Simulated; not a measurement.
Phonons of AgCl in the rock salt structure at temperature

Method: the stochastic self-consistent harmonic approximation in a 3×3×3 supercell, LDA functional, plane-wave PAW. The cell is fixed at its relaxed static size. Melting and transitions to other phases are not modelled. An odd repeat of the supercell leaves out some zone-boundary points, where instabilities often lie. Frequencies in cm⁻¹ at q = (0.00, 0.33, 0.33) (fractions of the primitive reciprocal vectors), each column in ascending order, rows equal in every column written once; i marks an imaginary mode. The auxiliary (Gaussian) frequencies are positive by construction; the free-energy Hessian decides stability.

| harmonic | Gaussian 300 K | Hessian 300 K | Gaussian 600 K | Hessian 600 K |
|---|---|---|---|---|
| 27 | 25 | 20 | 25 | 17 |
| 84 | 82 | 71 | 82 | 64 |
| 161 | 173 | 152 | 180 | 147 |
| 187 | 198 | 183 | 205 | 181 |

* **pressure at 300 K in this cell**: 1.11 ± 0.03 GPa
* **pressure at 600 K in this cell**: 1.95 ± 0.03 GPa
* **pressure near 300 K by path-integral sampling of the fitted surface**: 1.18 GPa (marked doubtful by the run)
* **static pressure**: 0.02 GPa

Over all wave vectors of the supercell the softest harmonic mode is 27 cm⁻¹ at q = (0.00, 0.33, 0.33); the softest of the Hessian is 20 cm⁻¹ at q = (0.00, 0.33, 0.33) at 300 K (error under 1; the run's verdict: stable), 17 cm⁻¹ at q = (0.00, 0.33, 0.33) at 600 K (error 2; the run's verdict: stable).
